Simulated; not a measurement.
Start from TlSe (space group I4/mcm, No. 140; a = 7.9444 Å, c = 6.9691 Å).

It is then changed as follows: a hydrostatic pressure of 0.7 GPa.

Levels (PAW): PBEsol (420 eV, without spin-orbit coupling); PBEsol+SOC (420 eV, spin-orbit coupling included).

The geometry is relaxed with PBEsol.

* **PBEsol pressure**: 0.7 GPa

With PBEsol+SOC at the same geometry, the pressure drops by 0.4 GPa (0.7 GPa → 0.3 GPa).

Single points use the geometry relaxed with PBEsol. The spin-orbit shifts are approximate. Load acts through the strain it causes; cell and atoms are relaxed under it. Whether these cells are dynamically stable was not tested. The runs without spin-orbit coupling are not spin-polarised.
